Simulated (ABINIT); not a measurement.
ABINIT run on InBi in a hypothetical zincblende-type structure (R3m once one atom is displaced, 2 atoms in the cell; real InBi is tetragonal): self-consistent single point.

Level of theory: PBEsol, norm-conserving pseudopotentials (PseudoDojo nc-sr-04 PBEsol standard) (plane waves; ABINIT).

```xyz
2
Lattice="0.0000 3.3937 3.3937 3.3937 0.0000 3.3937 3.3937 3.3937 0.0000" Properties=species:S:1:pos:R:3 pbc="T T T"
In     0.0289     0.0289     0.0289
Bi     1.6968     1.6968     1.6968
```

Reference input (self-consistent single point, DFT, PBEsol, plane waves, norm-conserving pseudopotentials (PseudoDojo nc-sr-04 PBEsol standard)): pseudos = [In.upf, Bi.upf]; ecut = 35 Ha; occopt = 7; tsmear = 0.00367493 Ha; ngkpt = 4 4 4; nshiftk = 1; shiftk = 0 0 0; potentials = PseudoDojo nc-sr-04 PBEsol standard; nband = 19; kptopt = 1; nstep = 50; tolvrs = 1e-11. This run's input differs from it in these lines:

```diff
@@ -17,6 +17,6 @@
 occopt 7
-tsmear 0.00367493
+tsmear 0.01102480
 nband 19
 kptopt 1
-ngkpt 4 4 4
+ngkpt 5 5 5
 nshiftk 1
```

The program printed (abridged):

```
--- !BeginCycle
solver: {iscf: 7, nstep: 50, nline: 4, wfoptalg: 0, }
tolerances: {tolvrs: 1.00E-11, }
...

     iter   Etot(hartree)      deltaE(h)  residm     vres2
 ETOT  1  -146.99568659258    -1.470E+02 6.305E-01 2.305E+02
 ETOT  2  -147.93376518352    -9.381E-01 1.532E-02 2.473E+02
 ETOT  3  -147.96730000562    -3.353E-02 4.552E-03 3.339E+01
 ETOT  4  -147.97152123206    -4.221E-03 2.236E-03 3.823E+00
 ETOT  5  -147.97205485380    -5.336E-04 7.094E-04 1.171E-01
   [... 5 lines left out ...]
 ETOT 11  -147.97207316079    -3.291E-11 4.654E-07 1.815E-08
 ETOT 12  -147.97207316080    -6.253E-12 1.419E-07 4.067E-09
 ETOT 13  -147.97207316080     2.672E-12 3.920E-08 1.357E-10
 ETOT 14  -147.97207316080    -3.524E-12 1.190E-08 8.037E-12
 At SCF step   14       vres2   =  8.04E-12 < tolvrs=  1.00E-11 =>converged.

 Cartesian components of stress tensor (hartree/bohr^3)
  sigma(1 1)=  2.26402085E-05  sigma(3 2)= -1.35350107E-05
  sigma(2 2)=  2.26402085E-05  sigma(3 1)= -1.35350107E-05
  sigma(3 3)=  2.26402085E-05  sigma(2 1)= -1.35350107E-05

 ----iterations are completed or convergence reached----

 reduced coordinates (array xred) for    2 atoms
       0.004252999983      0.004252999983      0.004252999983
       0.249999998907      0.249999998907      0.249999998907
 cartesian forces (eV/Angstrom) at end:
    1     -0.13911796627540    -0.13911796627540    -0.13911796627540
    2      0.13911796627540     0.13911796627540     0.13911796627540
 frms,max,avg= 1.3911797E-01 1.3911797E-01   3.444E-08  3.444E-08  3.444E-08 e/A
   [... lines left out ...]
 Fermi (or HOMO) energy (hartree) =   0.11685   Average Vxc (hartree)=  -0.32518
   [... lines left out ...]
total_energy        : -1.47972073160801E+02
total_energy_eV     : -4.02652488333856E+03
band_energy         : -1.15518663193982E+01
...

-Cartesian components of stress tensor (GPa)         [Pressure= -6.6610E-01 GPa]
- sigma(1 1)=  6.66097820E-01  sigma(3 2)= -3.98213695E-01
- sigma(2 2)=  6.66097820E-01  sigma(3 1)= -3.98213695E-01
- sigma(3 3)=  6.66097820E-01  sigma(2 1)= -3.98213695E-01

 Calculation completed.
```

The run converged in 14 iterations. Against the reference run the free energy falls by 51.4 meV/atom, the pressure goes from -0.49 to -0.67 GPa and the largest force goes from 0.258 to 0.241 eV/Å. The k-mesh and the smearing changed together, so these shifts can't be put down to either alone, and both meshes are coarse for a cell with partly filled bands: the shifts show settings that aren't converged, not a property of the material.

The starting cell comes from a database of computed structures (which also holds hypothetical and non-ambient phases and stackings), without a prior relaxation at this level. Its lattice was rescaled by up to half a per cent. One atom was moved a little off its site on purpose.

Cost on one core of a shared machine: roughly 50 s.
